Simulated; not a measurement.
Step 1 of the relaxation of Si vacancy + Si vacancy in Si (P6_3/mmc), charge −2: positions (Å) and forces (eV/Å). Method: PBE, PAW (plane waves to 420 eV). 2×2×2 shifted k-points, no spin polarisation. The relaxation began from the geometry relaxed at the charge before, with small random moves.

```
94
Lattice="11.5538 0.0000 0.0000 0.0000 13.3412 0.0000 0.0000 0.0000 12.7301" Properties=species:S:1:pos:R:3:forces:R:3 pbc="T T T"
Si    -0.0353     4.1253     3.5249    0.0939   -0.1089   -0.1889
Si    -0.0028     4.4122     5.8972   -0.0115   -0.0228   -0.0383
Si     1.7823     1.2663     3.5141   -0.5039   -0.0863    0.0199
Si     1.9110     1.1371     5.8919    0.0691   -0.0626    0.0149
Si     1.8479     5.4522     0.4357    0.2274    0.1874   -0.5091
Si     1.8558     5.4170     2.7708   -0.1557    0.3707    0.4108
Si     0.0050     2.2177     6.7787   -0.1000   -0.0201   -0.0595
Si    -0.0056     2.2146     9.1320    0.1118    0.0055    0.0194
Si    -0.0032     4.4053    10.0125    0.0692    0.0442    0.1229
Si     0.0355     4.1062    12.4019   -0.2879   -0.0311    0.0367
Si     1.9151     1.1300    10.0140   -0.0601    0.0622    0.0983
Si     1.7743     1.2854    12.4040   -0.3551   -0.0782   -0.0431
Si     1.9045     5.5303     6.7562    0.0315   -0.0030    0.0852
Si     1.9098     5.5246     9.1538   -0.0578    0.0719   -0.0520
Si    -0.0036     8.8952     0.3983    0.0582   -0.0018   -0.0345
Si     0.0030     8.8956     2.7781   -0.0027   -0.0625    0.0799
Si     0.0048    11.1348     3.5702   -0.1210    0.0951    0.0215
Si    -0.0003    11.1186     5.9626   -0.0275    0.0207   -0.0903
Si     1.9021     7.7132     3.5684    0.0246   -0.1637   -0.1246
Si     1.9202     7.7566     5.9576   -0.0445    0.0240   -0.0746
Si     1.8513    12.3389     0.3831    0.4635    0.0814    0.4243
Si     1.8948    12.3395     2.8126    0.0387   -0.0522   -0.4651
Si     0.0015     8.8897     6.7573   -0.0163   -0.0179    0.0808
Si    -0.0048     8.8916     9.1484    0.0284    0.0041   -0.0343
Si    -0.0041    11.1222     9.9551    0.0775    0.0115   -0.0291
Si    -0.0049    11.1387    12.3390   -0.2795   -0.0111    0.0086
Si     1.9190     7.7665     9.9534   -0.0687   -0.1278    0.0592
Si     1.8996     7.7215    12.3456    0.0288   -0.0962    0.0858
Si     1.9157    12.2580     6.7540    0.0263    0.0652    0.0577
Si     1.9208    12.2622     9.1521   -0.0659   -0.0527   -0.0360
Si     3.8048     2.2554     0.4014    0.2746   -0.4230    0.3004
Si     3.7940     2.2327     2.8060    0.3993   -0.1189   -0.3762
Si     3.8496     4.4513     3.5690    0.0206    0.0095    0.0975
Si     3.8524     4.4521     5.9558    0.0173    0.0012   -0.0033
Si     5.7752     1.1098     3.5656   -0.0279    0.1972   -0.0971
Si     5.7788     1.1138     5.9495   -0.0031    0.0098    0.0642
Si     5.7754     5.5835     0.3992    0.0632   -0.0918    0.0336
Si     5.7777     5.5754     2.7833   -0.0240    0.0841   -0.0422
Si     3.8350     2.2252     6.7610    0.0480   -0.0448   -0.0131
Si     3.8330     2.2224     9.1525    0.0696   -0.0243   -0.0465
Si     3.8574     4.4471     9.9505   -0.0078    0.0201    0.0838
Si     3.8560     4.4462    12.3451   -0.1744    0.3167   -0.0705
Si     5.7778     1.1181     9.9550   -0.0355   -0.0622   -0.0392
Si     5.7738     1.1108    12.3368   -0.1194    0.1838    0.1095
Si     5.7823     5.5677     6.7658   -0.0406   -0.0039   -0.0619
Si     5.7809     5.5693     9.1440    0.0219   -0.0515    0.0504
Si     3.8122     8.8962     0.3999    0.0645    0.0565   -0.0015
Si     3.8172     8.8955     2.7858    0.0088    0.0096   -0.0193
Si     3.8145    11.1515     3.5736   -0.0180   -0.0875   -0.0624
Si     3.8429    11.1315     5.9573   -0.0505   -0.0602   -0.0015
Si     5.7749     7.8136     3.5782    0.0171   -0.0383   -0.1294
Si     5.7809     7.7950     5.9553   -0.0794   -0.0130    0.0690
Si     5.7767    12.2216     0.3938   -0.0269    0.0086    0.0639
Si     5.7757    12.2239     2.7857    0.0172   -0.0198   -0.0798
Si     3.8352     8.8949     6.7565    0.0665    0.0258    0.0554
Si     3.8359     8.8931     9.1536    0.0457    0.1030   -0.0653
Si     3.8382    11.1323     9.9584    0.0051   -0.0816   -0.0642
Si     3.8056    11.1561    12.3366   -0.1240   -0.0105    0.1614
Si     5.7789     7.7968     9.9460   -0.0355   -0.0330    0.0583
Si     5.7739     7.8100    12.3354    0.0276    0.0748    0.0419
Si     5.7790    12.2231     6.7627    0.0307    0.0777   -0.0270
Si     5.7757    12.2244     9.1456   -0.0008    0.0906    0.0410
Si     7.7476     2.2098     0.3704   -0.2087    0.0255    0.1900
Si     7.7277     2.2242     2.7467    0.0349   -0.0616    0.1082
Si     7.7005     4.4503     3.5712    0.0314   -0.1044   -0.1442
Si     7.7034     4.4502     5.9511   -0.0177   -0.0590    0.0366
Si     9.7999     1.2687     3.4826    0.1022   -0.0030    0.0269
Si     9.6421     1.1301     5.8888    0.0512    0.0642   -0.1671
Si     9.6958     5.4746     0.3742    0.1680   -0.2977    0.0344
Si     9.6826     5.4485     2.7447    0.0064    0.3210    0.2053
Si     7.7218     2.2224     6.7586   -0.0477   -0.0189    0.0000
Si     7.7164     2.2266     9.1539    0.0285   -0.0762   -0.0616
Si     7.7045     4.4451     9.9583   -0.0559    0.0741   -0.0061
Si     7.7045     4.4418    12.3429    0.0096    0.0934   -0.0401
Si     9.6462     1.1332    10.0136   -0.1077   -0.0579    0.0572
Si     9.7776     1.2467    12.3973    0.3741   -0.0587    0.0647
Si     9.6456     5.5281     6.7539    0.0083    0.0439    0.0903
Si     9.6424     5.5321     9.1500    0.0469   -0.0421   -0.0255
Si     7.7363     8.8954     0.4047   -0.0271   -0.0100   -0.0820
Si     7.7365     8.8950     2.7855   -0.0177    0.0299    0.0266
Si     7.7430    11.1526     3.5752   -0.0630   -0.0918   -0.0945
Si     7.7197    11.1246     5.9587   -0.0086    0.0428   -0.0135
Si     9.6532     7.7208     3.5748   -0.0459   -0.1069   -0.1762
Si     9.6336     7.7596     5.9585    0.0200    0.0057   -0.0193
Si     9.6452    12.3272     0.4293    0.0776   -0.0535   -0.5054
Si     9.6488    12.3196     2.7581    0.1415    0.0724    0.4693
Si     7.7116     8.8966     6.7578    0.0554   -0.0149    0.0183
Si     7.7147     8.8924     9.1466    0.0333    0.0657    0.0328
Si     7.7111    11.1281     9.9539    0.0932   -0.0125   -0.0239
Si     7.7465    11.1533    12.3383   -0.0734   -0.1321    0.0954
Si     9.6352     7.7575     9.9579   -0.0055    0.0320   -0.0576
Si     9.6576     7.7138    12.3376   -0.1421    0.2132    0.0727
Si     9.6380    12.2632     6.7529    0.0183   -0.0324    0.1185
Si     9.6421    12.2613     9.1560   -0.1006    0.0003   -0.1070
```

The cell's energy here lies 0.19 eV above the relaxed end, reached after 5 steps.
